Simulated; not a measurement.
A computed series for Be: pressure series

Consider Be in the hcp (Mg type) structure (space group P6_3/mmc, No. 194; a = 2.265 Å, c = 3.561 Å).

Cell and atoms are relaxed at each pressure.

Levels (PAW): PBE (420 eV, no spin-orbit coupling); r2SCAN (500 eV, spin-orbit coupling left out).

The base cell above is that of PBE; each level relaxes its own structures.

```json
[
 {"case": "pressure −2 GPa", "shortest interatomic distance, PBE": "2.221 Å", "shortest interatomic distance, r2SCAN": "2.222 Å"},
 {"case": "pressure −1 GPa", "shortest interatomic distance, PBE": "2.215 Å", "shortest interatomic distance, r2SCAN": "2.216 Å"},
 {"case": "pressure 0.3 GPa", "shortest interatomic distance, PBE": "2.207 Å", "shortest interatomic distance, r2SCAN": "2.208 Å"},
 {"case": "pressure 0.7 GPa", "shortest interatomic distance, PBE": "2.205 Å", "shortest interatomic distance, r2SCAN": "2.206 Å"},
 {"case": "pressure 1.5 GPa", "shortest interatomic distance, PBE": "2.201 Å", "shortest interatomic distance, r2SCAN": "2.201 Å"},
 {"case": "pressure 3 GPa", "shortest interatomic distance, PBE": "2.193 Å", "shortest interatomic distance, r2SCAN": "2.194 Å"},
 {"case": "pressure 5 GPa", "shortest interatomic distance, PBE": "2.182 Å", "shortest interatomic distance, r2SCAN": "2.183 Å"},
 {"case": "pressure 7.5 GPa", "shortest interatomic distance, PBE": "2.170 Å", "shortest interatomic distance, r2SCAN": "2.171 Å"},
 {"case": "pressure 10 GPa", "shortest interatomic distance, PBE": "2.159 Å", "shortest interatomic distance, r2SCAN": "2.160 Å"}
]
```

The two levels differ by at most one unit in the last digit shown. They put the cases in the same order.

Load acts through the strain it causes; cell and atoms are relaxed under it. Stability against distortions was not tested. Competing high-pressure phases were not computed.
